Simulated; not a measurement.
# Effective masses and thermopower of WO$_{3}$ under load (space group P4/mmm)

```
WO3
1.0
    3.80726     0.00000     0.00000
    0.00000     3.80726     0.00000
    0.00000     0.00000     3.79475
W O
1 3
Direct
  0.00000   0.00000   0.00000
  0.00000   0.00000   0.50000
  0.50000   0.00000   0.00000
  0.00000   0.50000   0.00000
```

Method: r2SCAN with spin-orbit coupling, rigid bands (plane waves, PAW). Condition of this run: biaxial stress xx = yy = -2 GPa (compression positive) (the target of the relaxation). Cell: cell and atoms relaxed with r2SCAN, then loaded as said.

```yaml
band_gap: 0.73 eV
electron conductivity mass (300 K, dilute): 0.30 (x), 0.30 (y), 0.29 (z) mₑ
hole conductivity mass (300 K, dilute): 1.78 (x), 1.78 (y), 2.4 (z) mₑ
effective density of states N_c (300 K): 8.4e18 cm⁻³
effective density of states N_v (300 K): 5.6e20 cm⁻³
density_of_states_mass_electrons: 0.48 mₑ
density_of_states_mass_holes: 7.9 mₑ
Seebeck coefficient, n-type 1e19 cm⁻³, 300 K: -228 μV/K
best n-type power factor at 300 K for τ = 10 fs (best axis; densities from 1e16 to 1e21 cm⁻³ tried, whether or not they can be reached): 22 μW/(cm·K²) at 3e20 cm⁻³
Seebeck coefficient, p-type 1e19 cm⁻³, 300 K: 568 μV/K
```

Rigid bands; masses and Seebeck coefficients take one relaxation time τ for all states and one kind of carrier; polarons and phonon drag are left out.

WO3 under load (space group P4/mmm) is not the form stable at room temperature and pressure; it is a metastable, high-pressure, high- or low-temperature or hypothetical form.
